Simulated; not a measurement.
## How far PBE and PBEsol part for TiN, tensor shear ε_xz = −1.38 %

Start from TiN in the rock salt structure (space group Fm-3m, No. 225; a = 4.2476 Å; relaxed with 0.1 eV smearing). Axes: x, y, z lie along the cube axes.

(Cell as relaxed with PBE.)

Levels (PAW): PBE (420 eV, without spin-orbit coupling); PBEsol (420 eV, scalar-relativistic without spin-orbit coupling).

Each level relaxes its own structure.

```
base                      PBE    PBEsol
-------------------  --------  --------
volume per atom       9.58 Å³   9.29 Å³
lattice parameter a  424.8 pm  420.5 pm
band gap                 zero      zero
```

One thing is altered: tensor shear ε_xz = −1.38 % (engineering shear γ = -0.0276), atoms relaxed at fixed cell.

```csv
quantity,PBE,PBEsol
energy relative to the base (free energy F),+3.8 meV/atom,+3.8 meV/atom
shortest interatomic distance,212.4 pm,210.2 pm
"pressure (mean of the normal stresses, compression positive)",0.1 GPa,0.1 GPa
```

PBE's shortest interatomic distance lies 2.2 pm above PBEsol's (1.0 %); the two agree on the energy relative to the base and pressure. Neither level is exact; PBEsol is the comparison here, not a measurement.

The cells carry an imposed strain or load. Whether these cells are dynamically stable was not tested. The base started in Pnma and relaxed to Fm-3m at this level. All final runs are without spin polarisation. An odd electron count without spin: TiN.
